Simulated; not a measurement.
Data:

```yaml
crystal:
  lattice:
    - [2.99894, 0.00000, 0.00000]
    - [-1.49947, 2.59716, 0.00000]
    - [0.00000, 0.00000, 3.26612]
  atoms:
    - { symbol: Al, position: [0.00000, 0.00000, 0.00000] }
    - { symbol: B, position: [0.66667, 0.33333, 0.50000] }
    - { symbol: B, position: [0.33333, 0.66667, 0.50000] }
```

Level of theory: PBEsol, DFPT electron-phonon coupling, linearised Boltzmann equation (plane waves, PAW, scalar-relativistic). How the cell was made: relaxed with this functional, without spin-orbit coupling.

Problem. What phonon-limited resistivity does this give at 300 K?

Solution. 3.8 (x), 3.8 (y), 3.3 (z) μΩ·cm.

Problem. How long is the mean free path there?

Solution. 31 (x), 31 (y), 25 (z) nm, weighted by the current that each state carries. Wires not much wider than this gain resistivity from their walls.

A metal at this level (no band gap). Only scattering by harmonic phonons is included (no impurities, grain boundaries, electron-electron scattering or thermal expansion). Spin-orbit coupling is left out. Halving the electron mesh (32x32x28) moves the resistivity by up to 1 % at 300 K, the mean free path by up to 1 %. Smearing 0.20 eV; phonons on a 5x5x4 q mesh, which this run doesn't test.

Computed structure with no diffraction record at hand here (it may be known, metastable or hypothetical): AlB2 (P6/mmm).
